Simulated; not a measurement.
Base system: GaCuSe2 in the chalcopyrite structure (space group I-42d, No. 122).

```xyz
8
Lattice="-2.8359 2.8359 5.6313 2.8359 -2.8359 5.6313 2.8359 2.8359 -5.6313" Properties=species:S:1:pos:R:3 pbc="T T T"
Ga     0.0000     0.0000     5.6313
Ga     2.8359     0.0000     2.8157
Cu     0.0000     0.0000     0.0000
Cu     0.0000     2.8359     2.8157
Se     1.4532     1.4179     7.0391
Se     4.2538     1.3827    -1.4078
Se     1.3827     1.4179     1.4078
Se    -1.4179     1.4532     4.2235
```

Cartesian axes are those of the cell as printed.

Method: PBE (plane waves to 420 eV, PAW, no spin-orbit coupling).

Strains are applied to the cell and any free atomic positions relax.

One change was made to it. Results:

| quantity | base | after |
|---|---|---|
| pressure (mean of the normal stresses, compression positive) | 0.0 GPa | 0.0 GPa |
| energy relative to the base (free energy F) | 0 meV/atom | +0.2 meV/atom |
| shortest interatomic distance | 2.430 Å | 2.428 Å |
| band gap | zero | zero |

Task: Which of these changes matches the shifts?
A) tensor shear ε_xz = +1.60 %
B) tensor shear ε_xz = +0.40 %
C) tensor shear ε_xz = +1.20 %

Result: B, tensor shear ε_xz = +0.40 %. For comparison, the energy relative to the base in the other runs: tensor shear ε_xz = +1.20 % gives +1.6 meV/atom; tensor shear ε_xz = +1.60 % gives +2.8 meV/atom.

Stability against distortions was not tested. The final runs are not spin-polarised. Gaps under 0.05 eV, about the width of the smearing, are given as zero. A zero or small gap of GaCuSe2 can be the functional's error rather than a property of the material.

The program is a code for electronic structure.
